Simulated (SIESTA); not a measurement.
## One base run on TiPt₃ (Pm-3m, 4 atoms in the cell) and variants with one to three settings moved

```yaml
crystal:
  lattice:
    - [3.95907, 0.00000, 0.00000]
    - [0.00000, 3.95907, 0.00000]
    - [0.00000, 0.00000, 3.95907]
  atoms:
    - { symbol: Ti, position: [0.00000, 0.00000, 0.00000] }
    - { symbol: Pt, position: [0.50000, 0.50000, 0.00000] }
    - { symbol: Pt, position: [0.00000, 0.50000, 0.50000] }
    - { symbol: Pt, position: [0.50000, 0.00000, 0.50000] }
```

Base run A: LDA PW92, numerical atomic orbitals TZP, PseudoDojo LDA standard norm-conserving potentials (rewritten from UPF to PSML) (SIESTA), self-consistent single point.

Its settings: XC.functional = LDA; XC.authors = PW92; potentials = PseudoDojo LDA standard; PAO.BasisSize = TZP; PAO.EnergyShift = 0.005 Ry; MeshCutoff = 300 Ry; kgrid.MonkhorstPack = 8 8 8; OccupationFunction = FD; ElectronicTemperature = 1160.45 K; MaxSCFIterations = 150; SCF.Mixer.Method = Pulay; SCF.Mixer.Weight = 0.2; SCF.Mixer.History = 6; SCF.DM.Tolerance = 1.0E-05.

The starting cell comes from a database of computed structures (which also holds hypothetical and non-ambient phases and stackings), without a prior relaxation at this level. Its lattice was rescaled by a random factor within 2.5 % of one. Spin polarisation is off. Values carry the incompleteness of an atom-centred basis. In the base run, with a pressure of about -16 GPa the cell is away from its equilibrium volume at this level.

ΔF is the free energy per atom less that of run A. A dash stands where there is no value to compare (another energy zero or no entropy term, no result, no spin, no clean gap, or a mesh too coarse for one). Total energies depend on the potentials, the functional and any Hubbard or dispersion term, so they are compared only between runs that share all of them.

| run | change | ΔF (meV/atom) | pressure (GPa) | largest force (eV/Å) | k-points | valence electrons |
|---|---|---|---|---|---|---|
| A | base | 0.00 | -16.21 | 0.000 | 296 | 66 |
| B | XC.functional: LDA → VDW; XC.authors: PW92 → BH; pseudopotentials: PseudoDojo LDA standard → PseudoDojo PBE standard [VDW BH] | – | -8.50 | 0.000 | 296 | 66 |
| C | 3 x 1 x 1 supercell, mesh divided and rounded up; kgrid.MonkhorstPack: 8 8 8 → 3 8 8 | 0.06 | -16.20 | 0.012 | 110 | 198 |
| D | Diag.Algorithm: default → MRRR | 0.00 | -16.21 | 0.000 | 296 | 66 |
| E | PAO.EnergyShift: 0.005 Ry → 0.01 Ry | 393.8 | -19.68 | 0.000 | 296 | 66 |
| F | MeshCutoff: 300 Ry → 75 Ry | 1.13 | -16.36 | 0.000 | 296 | 66 |
| G | PAO.SplitNorm: default → 0.3 | -9.4 | -16.28 | 0.000 | 296 | 66 |

Run G against A: The free energy goes down by 9.4 meV/atom and the pressure moves little (-16.21 to -16.28 GPa).

Run C against A: The free energy is nearly the same (within 1 meV/atom), the pressure hardly changes (-16.21 to -16.20 GPa) and the largest force goes from 0.000 to 0.012 eV/Å. Every atom sits on an inversion centre, so the exact forces are zero in both cells and this force is numerical noise.
